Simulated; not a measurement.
LiNbO3, pressure series

Take LiNbO3 in its paraelectric, high-temperature phase (space group R-3c, No. 167) as the base. The ground state is the polar R3c phase; here symmetry holds the atoms in the non-polar structure.

```cif
data_Li2Nb2O6
_chemical_formula_sum 'Li2 Nb2 O6'
_space_group_name_H-M_alt 'P 1'
_space_group_IT_number 1
_cell_length_a 5.49890
_cell_length_b 5.49890
_cell_length_c 5.49890
_cell_angle_alpha 56.707
_cell_angle_beta 56.707
_cell_angle_gamma 56.707
loop_
_space_group_symop_operation_xyz
  'x, y, z'
loop_
_atom_site_label
_atom_site_type_symbol
_atom_site_fract_x
_atom_site_fract_y
_atom_site_fract_z
_atom_site_occupancy
Li1 Li 0.75000 0.75000 0.75000 1
Li2 Li 0.25000 0.25000 0.25000 1
Nb1 Nb 0.00000 0.00000 0.00000 1
Nb2 Nb 0.50000 0.50000 0.50000 1
O1 O 0.63037 0.86963 0.25000 1
O2 O 0.36963 0.13037 0.75000 1
O3 O 0.25000 0.63037 0.86963 1
O4 O 0.75000 0.36963 0.13037 1
O5 O 0.86963 0.25000 0.63037 1
O6 O 0.13037 0.75000 0.36963 1
```

Cell and atoms are relaxed at each pressure.

Levels (PAW): PBE (420 eV, without spin-orbit coupling); r2SCAN (500 eV, scalar-relativistic without spin-orbit coupling).

The base cell above is that of PBE; each level relaxes its own structures.

```
case              volume per atom, PBE  volume per atom, r2SCAN
----------------  --------------------  -----------------------
pressure −2 GPa               11.02 Å³                 10.76 Å³
pressure −1 GPa               10.94 Å³                      ___
pressure 0.3 GPa              10.84 Å³                 10.60 Å³
pressure 0.7 GPa              10.81 Å³                      ___
pressure 1.5 GPa              10.75 Å³                 10.53 Å³
pressure 3 GPa                10.65 Å³                 10.43 Å³
pressure 5 GPa                10.52 Å³                      ___
pressure 7.5 GPa              10.37 Å³                 10.18 Å³
pressure 10 GPa               10.24 Å³                      ___
```

**Question.** Complete the table.

**Answer.** 
- pressure −1 GPa, volume per atom, r2SCAN: 10.69 Å³
- pressure 0.7 GPa, volume per atom, r2SCAN: 10.58 Å³
- pressure 5 GPa, volume per atom, r2SCAN: 10.32 Å³
- pressure 10 GPa, volume per atom, r2SCAN: 10.05 Å³

PBE lies above r2SCAN in every row, by 0.18 Å³ to 0.26 Å³. They put the cases in the same order.

Load acts through the strain it causes; cell and atoms are relaxed under it. No phonon test of stability was made. Competing high-pressure phases were not computed.
